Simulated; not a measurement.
Worked example: self-consistent single point of ZnS (R3m, 2 atoms in the cell) in the unnamed code.

Level of theory: PBE (plane waves, PAW; the unnamed code).

The change in words: lattice scaled by 0.98; kpoints.mp_grid.grid: 8 8 8 → 20 20 20. Reference geometry:
```
CELL_PARAMETERS angstrom
      0.00000     2.71853     2.71853
      2.71853     0.00000     2.71853
      2.71853     2.71853     0.00000
ATOMIC_POSITIONS crystal
  Zn 0.00531 0.00531 0.00531
  S  0.25000 0.25000 0.25000
```

Reference input (self-consistent single point, DFT, PBE, plane waves, default PAW files): basis.ecutwfc = 420 eV; kpoints.mp_grid.grid = 8 8 8; hamiltonian.xc = pbe; hamiltonian.pseudopotentials = {kind: paw} (the program's default PAW files); scf.occupations.method = fermi_dirac; scf.occupations.width = 0.02 eV. This run's input differs from it in these lines:

Unnamed-code input:
```diff
@@ -2,5 +2,5 @@
   lattice:
-    - [0.000000, 2.718525, 2.718525]
-    - [2.718525, 0.000000, 2.718525]
-    - [2.718525, 2.718525, 0.000000]
+    - [0.000000, 2.664154, 2.664154]
+    - [2.664154, 0.000000, 2.664154]
+    - [2.664154, 2.664154, 0.000000]
   atoms:
@@ -11,3 +11,3 @@
 kpoints:
-  mp_grid: { grid: [8, 8, 8] }
+  mp_grid: { grid: [20, 20, 20] }
 hamiltonian:
```

Log, with long lists cut:

```
SCF iter   1: F=—  HF=-4222.687640 eV  |F-HF|=—  |Δ(HF+E_count)|=         —  Δρ=5.87e-4  dr2=1.47e-4  ethr=1.77e-3  ⟨swp⟩=6.1  Hψ=63278  notcnv=0
all-band conjugate gradients solve this SCF's bands
preconditioner: auto → none
SCF iter   2: F=—  HF=-4222.687736 eV  |F-HF|=—  |Δ(HF+E_count)|=   9.65e-5  Δρ=5.52e-4  dr2=5.43e-5  ethr=8.17e-7  ⟨swp⟩=2.6  Hψ=25956  notcnv=0
SCF iter   3: F=—  HF=-4222.687762 eV  |F-HF|=—  |Δ(HF+E_count)|=   2.65e-5  Δρ=1.62e-4  dr2=7.27e-6  ethr=3.02e-7  ⟨swp⟩=2.0  Hψ=16390  notcnv=0
SCF iter   4: F=—  HF=-4222.687772 eV  |F-HF|=—  |Δ(HF+E_count)|=   9.63e-6  Δρ=6.62e-5  dr2=1.06e-6  ethr=4.04e-8  ⟨swp⟩=2.0  Hψ=16401  notcnv=0
SCF iter   5: F=—  HF=-4222.687774 eV  |F-HF|=—  |Δ(HF+E_count)|=   2.25e-6  Δρ=3.42e-5  dr2=2.96e-7  ethr=5.88e-9  ⟨swp⟩=2.0  Hψ=17182  notcnv=0
SCF iter   6: F=-4222.687775 eV  HF=-4222.687775 eV  |F-HF|=9.16e-9  |Δ(HF+E_count)|=   5.37e-7  Δρ=3.43e-6  dr2=1.71e-9  ethr=5.56e-10  ⟨swp⟩=5.0  Hψ=47894  notcnv=0
SCF 1 converged in 6 iterations: F = -4222.687775 eV  dr2 = 1.71e-9
Free energy (F): -4222.687775 eV
Internal energy: -4222.687775 eV  (E = F + TS)
E sigma→0 (E₀):  -4222.687775 eV
Fermi energy:    7.529719 eV
--- Forces (eV/Å), atoms counted from 1 ---
  atom   1  Zn    -0.21220741    -0.21220741    -0.21220741
  atom   2  S      0.21220958     0.21220958     0.21220958
--- Stress (GPa, compression-positive) ---
        5.246745       0.959423       0.959423
        0.959423       5.246745       0.959423
        0.959423       0.959423       5.246745
  P = ⅓ Tr σ = 5.2467 GPa (52.467 kbar)
  The stress holds the Pulay correction. Without it, at fixed plane waves, as pw.x and ABINIT print it: P = 5.1725 GPa
```

The run converged in 6 iterations. Against the reference run the free energy rises by 19.5 meV/atom, the pressure goes from 0.34 to 5.25 GPa, the largest force goes from 0.304 to 0.368 eV/Å and the gap on the mesh goes from 2.006 to 2.272 eV.

The starting cell has typed, rounded lattice constants, without a prior relaxation at this level. Its lattice was rescaled by up to half a per cent. One atom was moved a little off its site on purpose. For this run, on top of that: lattice scaled by 0.98. With a pressure of about 5 GPa the cell is away from its equilibrium volume at this level. The unnamed code's pressure includes its estimate of the finite-basis (Pulay) stress.

Cost on one core of a shared machine: roughly 40 s.
